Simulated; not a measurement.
The parent structure is InP in the zinc blende structure (space group F-43m, No. 216; a = 5.8786 Å). Axes: x, y, z lie along the cube axes.

Level of theory: PBEsol (PAW; 420 eV plane waves; without spin-orbit coupling).

Before the change:

| Item | Result |
|---|---|
| Valley order | Γ 0.57 eV; L along ⟨111⟩ 1.38 eV; X along ⟨100⟩ 1.65 eV |
| Electron mass | 0.046 mₑ (at Γ) |

It is then changed as follows: uniaxial strain ε_zz = +0.46 %, all other strain components held at zero, atoms relaxed at fixed cell.

Predict the new valley order, stress and electron mass.

The valley order (the lowest conduction-band minima on the path, energy above the VBM, named in the base's zone) becomes Γ 0.54 eV; L along [111] 1.36 eV; X along [010] 1.64 eV; X along [001] 1.67 eV (base: Γ 0.57 eV; L along ⟨111⟩ 1.38 eV; X along ⟨100⟩ 1.65 eV); the stress (xx, yy, zz, yz, xz, xy; compression positive) is (-0.24, -0.24, -0.44, 0.00, 0.00, 0.00) GPa; the electron mass changes from 0.046 mₑ (at Γ) to 0.044 mₑ (at Γ).

The levels and masses belong to the bands next to the band gap. Effective masses come from finite differences of ±0.01 Å⁻¹. No phonon test of stability was made.
